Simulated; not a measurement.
# A self-consistent single point of a (111) slab of Li2S (cut from a parent of space group no. 225; 9 atoms in the cell) with the unnamed code

Method of the run: LDA (PW92), default PAW files made with PBE (plane waves; the unnamed code).

The input file:

Unnamed-code input:
```yaml
# Li2S
crystal:
  lattice:
    - [4.02442800, 0.00000000, 0.00000000]
    - [2.01221400, 3.48525600, 0.00000000]
    - [0.00000000, 0.00000000, 22.21481100]
  atoms:
    - { symbol: Li, position: [0.66666700, 0.66666700, 0.31510500] }
    - { symbol: Li, position: [0.33333300, 0.33333300, 0.38906500] }
    - { symbol: Li, position: [0.00000000, 0.00000000, 0.46302000] }
    - { symbol: Li, position: [0.66666700, 0.66666700, 0.53698000] }
    - { symbol: Li, position: [0.33333300, 0.33333300, 0.61094000] }
    - { symbol: Li, position: [1.00000000, 0.00000000, 0.68489500] }
    - { symbol: S, position: [0.00000000, 0.00000000, 0.35208500] }
    - { symbol: S, position: [0.33333300, 0.33333300, 0.50000000] }
    - { symbol: S, position: [0.66666700, 0.66666700, 0.64791900] }
basis:
  ecutwfc: 420.0
kpoints:
  mp_grid: { grid: [7, 7, 1] }
hamiltonian:
  xc: lda
  pseudopotentials: { kind: paw }
scf:
  occupations: { method: fermi_dirac, width: 0.01 }
output:
  forces: true
  eigenvalues: true
  stress: true
```

Output (repeated stretches shortened):

```
WARN the atoms were moved onto the symmetric positions of the space group found under crystal.symmetry.tolerance 1.0e-5 (fractional …
WARN dft: RAYON_NUM_THREADS=1 ignored (pool sized by the plan → 1); use --threads N
Pseudopotentials: kind: paw
Pseudopotential: Li, paw, valence charge 3
Pseudopotential: S, paw, valence charge 6
Crystal: 9 atoms, lattice volume = 311.589 Å³
Basis set: ecut = 420 eV, 6099 PW (Γ)
Bands: 27, of which v1, the nominal top of the filled ones, is band 18 counted from 1 (17 counted from 0)
Symmetry: 12 space group operations
Space group: P-3m1 (ITA 164), of the structure as read, at distance tolerance 6.8e-5 Å
k-points: 8 of 49
PAW frozen core: S, regenerated for the run's functional, and the local potential with it
Initial density: superposition of atomic densities (neutral atoms: chi_scale 0, normalization atom), corrected by the library's trained network
Initial wavefunctions: pseudopotential atomic-orbital guess
Eigensolver: davidson
Functional: x = slater, c = lda
SCF iter   1: F=—  HF=-3830.253677 eV  |F-HF|=—  |Δ(HF+E_count)|=         —  Δρ=3.89e-3  dr2=2.71e-2  ethr=1.77e-3  ⟨swp⟩=8.5  Hψ=1267  notcnv=0  defer=1
all-band conjugate gradients solve this SCF's bands
preconditioner: auto → Resta (q_TF=auto, 1.904 Å⁻¹)
SCF iter   2: F=—  HF=-3830.223872 eV  |F-HF|=—  |Δ(HF+E_count)|=   2.98e-2  Δρ=1.84e-3  dr2=5.82e-3  ethr=7.52e-5  ⟨swp⟩=2.4  Hψ=469  notcnv=0  defer=31
SCF iter   3: F=—  HF=-3830.218468 eV  |F-HF|=—  |Δ(HF+E_count)|=   5.40e-3  Δρ=2.25e-4  dr2=1.90e-4  ethr=1.62e-5  ⟨swp⟩=3.4  Hψ=398  notcnv=0  defer=31
SCF iter   4: F=—  HF=-3830.218454 eV  |F-HF|=—  |Δ(HF+E_count)|=   1.35e-5  Δρ=7.21e-5  dr2=3.28e-5  ethr=5.29e-7  ⟨swp⟩=2.6  Hψ=299  notcnv=0  defer=31
SCF iter   5: F=—  HF=-3830.218469 eV  |F-HF|=—  |Δ(HF+E_count)|=   1.47e-5  Δρ=1.28e-5  dr2=9.28e-7  ethr=9.12e-8  ⟨swp⟩=2.0  Hψ=307  notcnv=0  defer=31
SCF iter   6: F=-3830.218469 eV  HF=-3830.218469 eV  |F-HF|=2.41e-8  |Δ(HF+E_count)|=   4.87e-9  Δρ=4.38e-6  dr2=5.84e-8  ethr=2.78e-10  ⟨swp⟩=17.0  Hψ=1279  notcnv=0
SCF 1 converged in 6 iterations: F = -3830.218469 eV  dr2 = 5.84e-8
SCF converged after 6 iterations
Free energy (F): -3830.218469 eV
Harris-Foulkes:  -3830.218469 eV  (|F-HF|=2.41e-8)
Internal energy: -3830.218469 eV  (E = F + TS)
E sigma→0 (E₀):  -3830.218469 eV
Fermi energy:    0.116895 eV
--- Per-component energies (eV) ---
  E_band       = -655.867043
  E_kinetic    = 455.669103
  E_local      = -11075.315440  (includes V_loc(G=0)·N_el)
  E_nonlocal   = -110.424096
  E_hartree    = 5254.585237
  E_xc         = -354.953675
  E_vxc        = -349.523724  (∫ρ·V_xc dr)
  E_paw        = -1817.695574  (= ΣΔE_a)
  E_vpaw       = -85.454473  (= ΣTr[D̂ρ^β])
  E_aug_tail   = 0.000149  (compensation charges beyond the density's cutoff)
  E_ewald      = 3817.456234
  E_core_change = 0.459593  (= ΣΔE_core)
  E_smearing   = -0.000000  (= −TS)
  E_closure    = -0.000000  (closes the sum)
  Σ components = -3830.218469   (vs F -3830.218469, Δ=0.00e0)
--- Forces (eV/Å), atoms counted from 1 ---
  atom   1  Li     0.00000000    -0.00000000     0.43015245
  atom   2  Li    -0.00000000     0.00000000     0.03936993
  atom   3  Li     0.00000000    -0.00000000     0.01130439
  atom   4  Li     0.00000000     0.00000000    -0.01130439
  atom   5  Li     0.00000000    -0.00000000    -0.03936993
  atom   6  Li    -0.00000000     0.00000000    -0.43015245
  atom   7  S      0.00000000    -0.00000000    -0.24325264
  atom   8  S      0.00000000     0.00000000     0.00000000
  atom   9  S      0.00000000     0.00000000     0.24325264
  max |Σ_I F_I| component: 8.33e-17 eV/Å
--- Stress (GPa, compression-positive) ---
       -1.865108       0.000000       0.000000
        0.000000      -1.865108      -0.000000
        0.000000      -0.000000      -1.105363
  P = ⅓ Tr σ = -1.6119 GPa (-16.119 kbar)
  The stress holds the Pulay correction. Without it, at fixed plane waves, as pw.x and ABINIT print it: P = -1.6147 GPa
--- Band table (eV; the first three rows and the last of 8) ---
  k-point 0: bands = ["-45.2869", "-45.2869", "-44.4753", "-44.4739", "-44.4269", "-44.4036", "-12.2241", "-12.0607", "-11.9107", "-3.8463", "-2.8911", "-1.8494", "-1.7585", "-1.7585", "-1.5882", "-1.5882", "-1.3859", "-1.3859", "1.6127", "1.8256", [...]
  k-point 1: bands = ["-45.2867", "-45.2867", "-44.4746", "-44.4735", "-44.4263", "-44.4049", "-12.1618", "-12.0085", "-11.8717", "-3.7328", "-2.8703", "-2.2601", "-2.1554", "-1.9786", "-1.8998", "-1.7599", "-1.7310", "-1.5017", "1.8800", "2.0025", [...]
  k-point 2: bands = ["-45.2864", "-45.2864", "-44.4730", "-44.4725", "-44.4244", "-44.4083", "-12.0069", "-11.8844", "-11.7868", "-3.5596", "-3.2476", "-3.0553", "-2.8001", "-2.4079", "-2.3688", "-2.0970", "-1.8107", "-1.7666", "2.4243", "2.5145", [...]
  k-point 7: bands = ["-45.2860", "-45.2860", "-44.4714", "-44.4713", "-44.4195", "-44.4150", "-11.7843", "-11.7323", "-11.7157", "-3.7382", "-3.6766", "-3.3557", "-3.2586", "-2.8879", "-2.7986", "-2.5940", "-2.2253", "-2.0994", "3.3783", "3.5565", [...]
```

The run converged in 6 iterations.

The starting cell has typed, rounded lattice constants, without a prior relaxation at this level. The slab is cut from that crystal, and its faces are unrelaxed. Its lattice was rescaled by up to half a per cent. Spin polarisation is off, though cut faces can carry moments; a gap of a slab can lie between surface states.
